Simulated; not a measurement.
Base system: ZnSiP2 in the chalcopyrite structure (space group I-42d, No. 122; a = 5.353 Å, c = 10.445 Å). Axes: x, y, z lie along a, b, c of the conventional cell.

Level of theory: PBEsol (PAW; 420 eV plane waves; without spin-orbit coupling).

The change: the cell is compressed by 2.25 % along x with no lateral relaxation; the atoms relax in the strained cell.

Task: Predict the stress tensor and what it implies for the stiffness.

Result: Stress of the strained cell less that of the base (GPa, compression positive):
```
   3.33    0.00    0.00
   0.00    1.58    0.00
   0.00    0.00    1.68
```

Then −Δσ_ii/ε with ε = -0.0225 gives secant stiffness values (nonlinear terms included at this strain): C11 ≈ 148 GPa, C12 ≈ 70 GPa and C13 ≈ 75 GPa.

As a check, the harmonic strain energy −½ V₀ Δσ:ε is 4.4 meV/atom; the computed energy rise is 4.3 meV/atom.

Whether these cells are dynamically stable was not tested.
